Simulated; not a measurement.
Electronic density of states of amorphous Ge-Sb-Te (Ge$_{8}$Sb$_{16}$Te$_{32}$), density 6.04 g/cm³, on a 2×2×2 Γ-centred mesh with a Gaussian width of 0.1 eV; energies count from the Fermi level. Cell and mesh are small, so fine structure isn't converged. Computed with PBE, scalar-relativistic without spin-orbit coupling, PAW (unnamed code default set, large-core Te) (plane waves to 420 eV). Sampling: a 2×2×2 Γ-centred mesh; Fermi-Dirac width 0.05 eV; no spin polarisation. By band count a spacing of only 0.05 eV is left between filled and empty levels on this mesh; the Fermi-Dirac width fills the levels beside it partly, and the Gaussian width hides it in the curve. So small a spacing in one fast-quenched cell at PBE doesn't show the material to be a metal.

A CHGNet melt-quench gave the starting glass, which DFT then relaxed. It is a model cell: composition and starting density were chosen by hand, and all elements were melted together. No dispersion term was used. Its density started from a set value of 6.04 and ended at 6.04 g/cm³. The simulated quench (nominally 170 K/ps over its main leg) is rapid and tends to freeze in more defects than a deposited or slowly cooled glass has. A cell of this size samples the disorder only roughly. The volume was held where the preparation left it, at a PBE pressure of 1.7 GPa. Stress components on the final sampling reach 1.9 GPa. On a 2×2×2 Γ-centred mesh force components of up to 0.17 eV/Å stay, since the relaxation ran on one k-point at (1/4, 1/4, 1/4).

(E - EF (eV), states/(eV atom)): (-12.00, 0.33); (-11.90, 0.43); (-11.80, 0.47); (-11.70, 0.52); (-11.60, 0.49); (-11.50, 0.58); (-11.40, 0.71); (-11.30, 0.64); (-11.20, 0.59); (-11.10, 0.60); (-11.00, 0.66); (-10.90, 0.67); (-10.80, 0.57); (-10.70, 0.38); (-10.60, 0.15); (-10.50, 0.11); (-10.40, 0.17); (-10.30, 0.08); (-10.20, 0.01); (-10.10, 0.00); (-10.00, 0.04); (-9.90, 0.15); (-9.80, 0.17); (-9.70, 0.19); (-9.60, 0.30); (-9.50, 0.35); (-9.40, 0.37); (-9.30, 0.33); (-9.20, 0.38); (-9.10, 0.37); (-9.00, 0.36); (-8.90, 0.36); (-8.80, 0.37); (-8.70, 0.36); (-8.60, 0.33); (-8.50, 0.34); (-8.40, 0.32); (-8.30, 0.24); (-8.20, 0.18); (-8.10, 0.22); (-8.00, 0.24); (-7.90, 0.22); (-7.80, 0.25); (-7.70, 0.34); (-7.60, 0.36); (-7.50, 0.31); (-7.40, 0.27); (-7.30, 0.31); (-7.20, 0.30); (-7.10, 0.20); (-7.00, 0.06); (-6.90, 0.01); (-6.80, 0.00); (-6.70, 0.00); (-6.60, 0.00); (-6.50, 0.00); (-6.40, 0.00); (-6.30, 0.00); (-6.20, 0.00); (-6.10, 0.00); (-6.00, 0.00); (-5.90, 0.00); (-5.80, 0.00); (-5.70, 0.00); (-5.60, 0.00); (-5.50, 0.00); (-5.40, 0.02); (-5.30, 0.15); (-5.20, 0.32); (-5.10, 0.42); (-5.00, 0.48); (-4.90, 0.51); (-4.80, 0.59); (-4.70, 0.58); (-4.60, 0.59); (-4.50, 0.68); (-4.40, 0.67); (-4.30, 0.67); (-4.20, 0.73); (-4.10, 0.69); (-4.00, 0.66); (-3.90, 0.69); (-3.80, 0.67); (-3.70, 0.62); (-3.60, 0.69); (-3.50, 0.70); (-3.40, 0.73); (-3.30, 0.75); (-3.20, 0.68); (-3.10, 0.66); (-3.00, 0.71); (-2.90, 0.72); (-2.80, 0.75); (-2.70, 0.75); (-2.60, 0.76); (-2.50, 0.80); (-2.40, 0.80); (-2.30, 0.76); (-2.20, 0.81); (-2.10, 0.82); (-2.00, 0.78); (-1.90, 0.78); (-1.80, 0.84); (-1.70, 0.81); (-1.60, 0.72); (-1.50, 0.74); (-1.40, 0.79); (-1.30, 0.73); (-1.20, 0.71); (-1.10, 0.79); (-1.00, 0.75); (-0.90, 0.70); (-0.80, 0.64); (-0.70, 0.59); (-0.60, 0.55); (-0.50, 0.50); (-0.40, 0.42); (-0.30, 0.32); (-0.20, 0.23); (-0.10, 0.20); (0.00, 0.14); (0.10, 0.15); (0.20, 0.23); (0.30, 0.35); (0.40, 0.43); (0.50, 0.43); (0.60, 0.44); (0.70, 0.49); (0.80, 0.61); (0.90, 0.62); (1.00, 0.61); (1.10, 0.67); (1.20, 0.74); (1.30, 0.74); (1.40, 0.76); (1.50, 0.77); (1.60, 0.76); (1.70, 0.73); (1.80, 0.78); (1.90, 0.75); (2.00, 0.68); (2.10, 0.75); (2.20, 0.85)
